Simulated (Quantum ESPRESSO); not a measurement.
Several settings converged on CdF2 (I4mm, 3 atoms in the cell)

```
CdF2
1.0
    1.89994    -1.89994     2.68691
    1.89994     1.89994     2.68691
   -1.89994    -1.89994     2.68691
Cd F
1 2
Direct
  0.01861   0.99070   0.99070
  0.50000   0.75000   0.25000
  0.50000   0.25000   0.75000
```

Base method: PBEsol, SSSP 1.1.2 efficiency (PBE) pseudopotentials (plane waves; Quantum ESPRESSO).

Base settings: ecutwfc = 45 Ry; ecutrho = 360 Ry; occupations = smearing; smearing = fd; degauss = 0.00147 Ry; input_dft = pbesol; potentials = {Cd: Cd.pbe-dn-rrkjus_psl.0.3.1.UPF, F: f_pbe_v1.4.uspp.F.UPF}; K_POINTS = automatic 3 3 3 0 0 0; conv_thr = 1e-09 Ry; mixing_beta = 0.3.

The count of work is k-points × plane waves × bands × iterations; it is no time. 

**The cutoff for other potential files**

Level: DFT, PBEsol, plane waves, PseudoDojo standard norm-conserving (PBESOL) pseudopotentials.

In this ladder: ecutrho = default; input_dft = default; pseudopotentials = {Cd: Cd.upf, F: F.upf}.

The second cell is the first with its lattice scaled by 0.98.

The mesh stays at the base's, so the ladder's end is converged at best in this setting alone.

Only quantities that move along the ladder and can be compared are tabulated; the gap is left out on so coarse a mesh.

| ecutwfc | free energy less the last step's (meV/atom) | energy of the compressed cell less the first (meV/atom) | pressure (GPa) | largest difference of a force vector from the last step's (eV/Å) | count of work / last |
|---|---|---|---|---|---|
| 47 Ry | 5320.64 | 116.32 | -246.30 | 0.286 | 0.11 |
| 58 Ry | 1371.18 | -22.95 | -87.21 | 0.072 | 0.16 |
| 74 Ry | 122.70 | 24.28 | -11.58 | 0.005 | 0.25 |
| 89 Ry | 8.23 | 20.92 | -0.51 | 0.000 | 0.30 |
| 105 Ry | 0.89 | 20.81 | 0.67 | 0.000 | 0.35 |
| 126 Ry | 0.70 | 20.80 | 0.67 | 0.000 | 0.51 |
| 158 Ry | 0.43 | 20.80 | 0.68 | 0.000 | 0.65 |
| 210 Ry | 0.00 | 20.79 | 0.69 | 0.000 | 1.0 |

Coarsest ecutwfc that holds the free energy within 2 meV/atom of the last step, with all finer ones: 105 Ry, at 0.35 of the last step's count of work; the step before is off by 8.2 meV/atom.

Coarsest ecutwfc that holds the pressure within 1 GPa of the last step, with all finer ones: 105 Ry, at 0.35 of the last step's count of work; the step before is off by 1.2 GPa.

Coarsest ecutwfc that holds the energy of the compressed cell less the first within 0.5 meV/atom of the last step, with all finer ones: 89 Ry, at 0.30 of the last step's count of work; the step before is off by 3.5 meV/atom.

The energy difference between the two cells stays within 1 meV/atom of the last step's from 89 Ry on, the total only from 105 Ry on: much of the error is common to both cells and cancels.

At the lowest cutoff the pressure lies 247 GPa under the last step's, the usual sign of Pulay stress in an incomplete plane-wave basis.

**The density cutoff**

The second cell is the first with its lattice scaled by 0.98.

The mesh stays at the base's, so the ladder's end is converged at best in this setting alone.

Only quantities that move along the ladder and can be compared are tabulated; the gap is left out on so coarse a mesh.

| ecutrho | free energy less the last step's (meV/atom) | energy of the compressed cell less the first (meV/atom) | pressure (GPa) | largest difference of a force vector from the last step's (eV/Å) |
|---|---|---|---|---|
| 90 Ry | -19.51 | 29.03 | 1.87 | 0.012 |
| 135 Ry | -0.39 | 24.97 | 0.61 | 0.001 |
| 180 Ry | -0.22 | 24.84 | 0.58 | 0.001 |
| 225 Ry | -0.16 | 24.82 | 0.55 | 0.000 |
| 270 Ry | -0.02 | 24.81 | 0.54 | 0.000 |
| 360 Ry | -0.02 | 24.81 | 0.54 | 0.000 |
| 450 Ry | -0.01 | 24.81 | 0.54 | 0.000 |
| 540 Ry | 0.00 | 24.80 | 0.54 | 0.000 |
| 720 Ry | 0.00 | 24.80 | 0.54 | 0.000 |

Coarsest ecutrho that holds the forces within 0.01 eV/Å of the last step, with all finer ones: 135 Ry; the step before is off by 0.012 eV/Å.

Coarsest ecutrho that holds the free energy within 5 meV/atom of the last step, with all finer ones: 135 Ry; the step before is off by 20 meV/atom.

Coarsest ecutrho that holds the pressure within 0.1 GPa of the last step, with all finer ones: 135 Ry; the step before is off by 1.3 GPa.

On the base run: the starting cell has typed, rounded lattice constants, without a prior relaxation at this level. Its lattice was rescaled by up to half a per cent. One atom was moved a little off its site on purpose.
